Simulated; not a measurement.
Step by step: formation energy of HfGeS4 (I4₁/amd) from the elements

This concerns the formation energy of HfGeS4 (I4₁/amd) from the elements. Reaction: 4 S (Fddd) + Hf (hcp) + Ge (diamond) → HfGeS4 (I4₁/amd). The sign is products less reactants. The value is per atom of the solid.

HfGeS4 (I4₁/amd), 12 atoms in the cell; this is a cell whose start was taken from, or built on, an entry of a structure database, and that this text hasn't matched to a measured one. Conventional cell: a = b = 8.237 Å, c = 7.585 Å, α = β = γ = 90.00°.

The program with PAW potentials; structures come from PBE+D3(BJ) relaxations, nuclei static, no net charge. The program runs with its PAW set soft_1. Other levels take these structures. The lattices are those relaxed with PBE+D3(BJ), so at other levels the solids can be strained, which adds to the spread. Larger cells are relaxed from a start prepared with the learned potential CHGNet, on a coarser mesh till forces fall under 0.03 eV/Å, which some starts already meet. A dispersion term (D3(BJ), or D4 for r2SCAN) was computed beside these levels and is taken off wherever the name lacks it. Space groups of crystals are read within 0.01 Å. The runs are scalar-relativistic, without spin-orbit coupling.

Total energies of the cells in eV, at zero smearing width. They compare only within one column; the weights balance every element.

```
cell              atoms  weight        r2SCAN          RPBE
----------------  -----  ------  ------------  ------------
HfGeS4 (I4₁/amd)     12      +4  -47331.49588  -47324.47047
S (Fddd)             32      −1  -28985.85268  -28976.20511
Hf (hcp)              2      −4  -31467.57414  -31469.27949
Ge (diamond)          2      −4   -8605.82654   -8601.40619
```

r2SCAN: 4 × (-47331.49588) − (-28985.85268) − 4 × (-31467.57414) − 4 × (-8605.82654) = -46.528 eV; dividing by 48 atoms gives -0.97 eV/atom.

RPBE: 4 × (-47324.47047) − (-28976.20511) − 4 × (-31469.27949) − 4 × (-8601.40619) = -38.934 eV; dividing by 48 atoms gives -0.81 eV/atom.

What follows from the r2SCAN value: A formula unit of HfGeS4 has 6 atoms, so it forms with -0.9693 × 6 = -5.816 eV, or -561.2 kJ/mol at 96.485 kJ/mol per eV.
